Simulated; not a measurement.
The reference is TiTe2 in the CdI2 type structure (space group P-3m1, No. 164; a = 3.784 Å, c = 6.602 Å; layered, stacked along the Cartesian z axis).

Structures relaxed with Kohn–Sham DFT with the r2SCAN+rVV10 functional, run with PAW and 500 eV plane waves, without spin-orbit coupling.

Base:

Simulated powder pattern, Mo Kα, λ = 0.71073 Å (kinematic, ideal powder, no thermal factors, no anomalous dispersion; the 10 strongest lines at most, above 2 %, up to 2θ = 40°):

```json
[
 {"2θ (°)": "12.36", "I/Imax (%)": "18", "hkl": "(002)"},
 {"2θ (°)": "13.91", "I/Imax (%)": "100", "hkl": "(011)"},
 {"2θ (°)": "17.58", "I/Imax (%)": "33", "hkl": "(102)"},
 {"2θ (°)": "21.65", "I/Imax (%)": "27", "hkl": "(110)"},
 {"2θ (°)": "22.43", "I/Imax (%)": "26", "hkl": "(103)"},
 {"2θ (°)": "25.01", "I/Imax (%)": "17", "hkl": "(112)"},
 {"2θ (°)": "25.83", "I/Imax (%)": "18", "hkl": "(201)"},
 {"2θ (°)": "33.20", "I/Imax (%)": "14", "hkl": "(114)"},
 {"2θ (°)": "33.95", "I/Imax (%)": "16", "hkl": "(121)"},
 {"2θ (°)": "38.44", "I/Imax (%)": "9.8", "hkl": "(213)"}
]
```

It is then changed as follows: every Te is replaced by S, then cell and atoms are relaxed.

Problem. How do the reflections move or split?

Solution. 
Simulated powder pattern, Mo Kα, λ = 0.71073 Å (kinematic, ideal powder, no thermal factors, no anomalous dispersion; the 10 strongest lines at most, above 2 %, up to 2θ = 40°):

```tsv
2θ (°)	I/Imax (%)	hkl
7.10	55	(001)
15.55	100	(011)
19.88	58	(012)
24.06	32	(110)
25.57	24	(103)
28.78	15	(201)
31.41	13	(202)
37.77	14	(114)
37.85	12	(121)
39.95	12	(122)
```

The indices refer to each structure's own conventional cell; one index is shown for lines that coincide.

Stability against distortions was not tested. The final runs are not spin-polarised.
